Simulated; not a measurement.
Start from CoO in the zinc blende structure (space group F-43m, No. 216; a = 4.372 Å; ferromagnetic; a cell from a computed database, its experimental status unchecked; relaxed with 0.1 eV smearing). Axes: x, y, z lie along the cube axes.

The values are results of plane-wave PAW DFT at the PBEsol level (unnamed code 420 eV), no spin-orbit coupling, not measurements.

Strains are applied to the cell and any free atomic positions relax.

One change was made to it. Results:

```json
[
 {"quantity": "pressure", "base": "0.0 GPa", "after": "1.3 GPa"},
 {"quantity": "energy relative to the base (free energy F)", "base": "0 meV/atom", "after": "+0.6 meV/atom"},
 {"quantity": "magnetic state", "base": "ferromagnetic", "after": "ferromagnetic"}
]
```

**Question.** Which change produced these results?
(A) uniaxial strain ε_xx = −0.76 %
(B) uniaxial strain ε_zz = +5.81 %
(C) isotropic strain −0.47 %

**Answer.** C, isotropic strain −0.47 %. For comparison, the pressure in the other runs: uniaxial strain ε_zz = +5.81 % gives -5.2 GPa; uniaxial strain ε_xx = −0.76 % gives 0.7 GPa.

Whether these cells are dynamically stable was not tested. No Hubbard U is applied and the magnetic state is the run's own (CoO as a ferromagnetic metal with 2.1 μB per formula unit, well below the spin moment of high-spin Co²⁺); small cells can't hold the antiferromagnetic order that many such compounds have, so gaps and moments can be off. The base started in R3m and relaxed to F-43m at this level. Its size depends on the smearing: a = 4.351 Å at 0.05 eV (on a somewhat coarser k-mesh) against 4.372 Å at 0.1 eV, a shift as large as the isotropic strain here. The pressures and energies therefore hold for 0.1 eV, which all these runs share.
